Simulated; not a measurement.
**Cost against accuracy: basis.ecutwfc for a (100) slab of Pb (cut from a parent of space group no. 225; 4 atoms in the cell)**

```yaml
crystal:
  lattice:
    - [3.46884, 0.00000, 0.00000]
    - [-3.46884, 3.46884, 0.00000]
    - [0.00000, 0.00000, 23.48430]
  atoms:
    - { symbol: Pb, position: [0.00000, 0.00000, 0.44689] }
    - { symbol: Pb, position: [0.00000, 0.50000, 0.34065] }
    - { symbol: Pb, position: [0.00000, 0.00000, 0.65935] }
    - { symbol: Pb, position: [0.00000, 0.50000, 0.55311] }
```

Computed with PBE, PAW files (plane waves).

Base settings: basis.ecutwfc = 30.9 Ry; kpoints.mp_grid.grid = 11 11 1; hamiltonian.xc = pbe; hamiltonian.pseudopotentials = {kind: paw} (the program's default PAW files); scf.occupations.method = cold; scf.occupations.width = 0.0037 Ry; efield.axis = 3; efield.dipole_correction = true.

Misses are taken against the tightest run, 61.7 Ry, which need not be fully converged itself. The energy is the free energy per atom.

The count of work is k-points × plane waves × bands × iterations; it is no time, and leaves out set-up, grids and terms that scale otherwise. 

The starting cell comes from a database of computed structures (which also holds hypothetical and non-ambient phases and stackings), without a prior relaxation at this level. The slab is cut from that crystal, and its faces are unrelaxed. Its lattice was rescaled in the plane by a random factor within 2.5 % of one.

The runs (basis.ecutwfc): 12.5 Ry | 15.4 Ry | 18.4 Ry | 21.7 Ry | 24.6 Ry | 27.9 Ry | 30.9 Ry | 35.6 Ry | 40.1 Ry | 46.3 Ry | 54 Ry | 61.7 Ry.

Problem. Which is the coarsest setting among those run that, with all tighter ones, holds the energy within 10 meV/atom of the reference, and what does it save?

Solution. 24.6 Ry, off by 4.8 meV/atom; it needs 0.25 of the reference's count of work.

Problem. Which is the coarsest setting among those run that, with all tighter ones, holds the energy within 1 meV/atom of the reference, and what does it save?

Solution. 35.6 Ry, off by 0.25 meV/atom; it needs 0.44 of the reference's count of work.

Problem. What does the step from 12.5 Ry to 24.6 Ry buy?

Solution. It takes the miss in the energy from 16000 to 4.8 meV/atom, for 2.8 times the count of work.

| basis.ecutwfc | energy less reference (meV/atom) | largest difference in the force on any atom (eV/Å) | count of work / reference |
|---|---|---|---|
| 12.5 Ry | 16389.76 | 0.811 | 0.093 |
| 15.4 Ry | 3548.67 | 0.019 | 0.12 |
| 18.4 Ry | 619.47 | 0.046 | 0.16 |
| 21.7 Ry | 58.32 | 0.018 | 0.18 |
| 24.6 Ry | 4.77 | 0.000 | 0.25 |
| 27.9 Ry | 1.79 | 0.000 | 0.31 |
| 30.9 Ry | 1.09 | 0.000 | 0.35 |
| 35.6 Ry | 0.25 | 0.000 | 0.44 |
| 40.1 Ry | 0.14 | 0.000 | 0.53 |
| 46.3 Ry | 0.07 | 0.000 | 0.65 |
| 54 Ry | 0.04 | 0.000 | 0.82 |
| 61.7 Ry | 0.00 | 0.000 | 1.0 |

Keys are those of the program.
